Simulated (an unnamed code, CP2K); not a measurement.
An unnamed-code input for a self-consistent single point of CaNi2 (Fd-3m, 6 atoms in the cell) (DFT, LDA (PW92), plane waves, PAW files made with PBE):

Unnamed-code input:
```yaml
# CaNi2
crystal:
  lattice:
    - [0.000000, 3.499962, 3.499962]
    - [3.499962, 0.000000, 3.499962]
    - [3.499962, 3.499962, 0.000000]
  atoms:
    - { symbol: Ca, position: [0.000000, 0.000000, 0.000000] }
    - { symbol: Ca, position: [0.250000, 0.250000, 0.250000] }
    - { symbol: Ni, position: [0.625000, 0.625000, 0.625000] }
    - { symbol: Ni, position: [0.125000, 0.625000, 0.625000] }
    - { symbol: Ni, position: [0.625000, 0.625000, 0.125000] }
    - { symbol: Ni, position: [0.625000, 0.125000, 0.625000] }
basis:
  ecutwfc: 420.0
kpoints:
  mp_grid: { grid: [6, 6, 6] }
hamiltonian:
  xc: lda
  pseudopotentials: { paw: { folder: ./paw }, kind: paw }
scf:
  occupations: { method: fermi_dirac, width: 0.1 }
output:
  forces: true
  eigenvalues: true
  stress: true
```

### Question
Give the CP2K input for the same structure, mesh, smearing and functional.

### Answer
This is the input that was run; spellings and numerical settings could be chosen otherwise.

```
&GLOBAL
  PROJECT bulk
  RUN_TYPE ENERGY_FORCE
  PRINT_LEVEL LOW
&END GLOBAL
&FORCE_EVAL
  METHOD Quickstep
  STRESS_TENSOR ANALYTICAL
  &DFT
    BASIS_SET_FILE_NAME BASIS_MOLOPT
    POTENTIAL_FILE_NAME GTH_POTENTIALS
    &QS
      METHOD GPW
      EPS_DEFAULT 1E-10
    &END QS
    &MGRID
      CUTOFF 600
      REL_CUTOFF 50
      NGRIDS 5
    &END MGRID
    &SCF
      SCF_GUESS ATOMIC
      EPS_SCF 1E-6
      MAX_SCF 100
      ADDED_MOS 15
      &DIAGONALIZATION
        ALGORITHM STANDARD
      &END DIAGONALIZATION
      &MIXING
        METHOD BROYDEN_MIXING
        ALPHA 0.3
        NBUFFER 12
        BETA 1
      &END MIXING
      &SMEAR ON
        METHOD FERMI_DIRAC
        ELECTRONIC_TEMPERATURE [K] 1160.45
      &END SMEAR
    &END SCF
    &KPOINTS
      SCHEME MONKHORST-PACK 6 6 6
      GAMMA_CENTERED T
    &END KPOINTS
    &XC
      &XC_FUNCTIONAL PADE
      &END XC_FUNCTIONAL
    &END XC
    &PRINT
      &MO
        EIGENVALUES T
        OCCUPATION_NUMBERS T
        NDIGITS 8
        FILENAME mo
        &EACH
          QS_SCF 0
        &END EACH
        ADD_LAST NUMERIC
      &END MO
      &MULLIKEN OFF
      &END MULLIKEN
    &END PRINT
  &END DFT
  &SUBSYS
    &CELL
      A 4.94969400 0.00000000 0.00000000
      B 2.47484700 4.28656100 0.00000000
      C 2.47484700 1.42885400 4.04140800
      PERIODIC XYZ
    &END CELL
    &COORD
      Ca       0.00000000     0.00000000     0.00000000
      Ca       2.47484700     1.42885375     1.01035200
      Ni       6.18711750     3.57213437     2.52588000
      Ni       3.71227050     3.57213437     2.52588000
      Ni       4.94969400     2.85770737     0.50517600
      Ni       4.94969400     1.42885387     2.52588000
    &END COORD
    &KIND Ca
      BASIS_SET DZVP-MOLOPT-SR-GTH-q10
      POTENTIAL GTH-PADE-q10
    &END KIND
    &KIND Ni
      BASIS_SET DZVP-MOLOPT-SR-GTH-q18
      POTENTIAL GTH-PADE-q18
    &END KIND
  &END SUBSYS
  &PRINT
    &FORCES ON
    &END FORCES
    &STRESS_TENSOR ON
    &END STRESS_TENSOR
  &END PRINT
&END FORCE_EVAL
```

Basis, cutoffs, solver keys and any potentials are the target program's own. This input uses DFT LDA (Pade form), GPW, DZVP-MOLOPT-SR-GTH basis, GTH-PADE potentials (GTH_POTENTIALS). LDA parametrisations can differ slightly between programs. Both were run: pressure -1.86 GPa in the unnamed code and -1.55 in CP2K. The unnamed code's pressure is the one without its finite-basis correction.

On the unnamed code: the starting cell comes from a database of computed structures (which also holds hypothetical and non-ambient phases and stackings), without a prior relaxation at this level. Its lattice was rescaled by a random factor within 2.5 % of one. Spin polarisation is off.

On CP2K: the starting cell comes from a database of computed structures (which also holds hypothetical and non-ambient phases and stackings), without a prior relaxation at this level. Its lattice was rescaled by a random factor within 2.5 % of one. Spin polarisation is off. Values carry the incompleteness of an atom-centred basis.
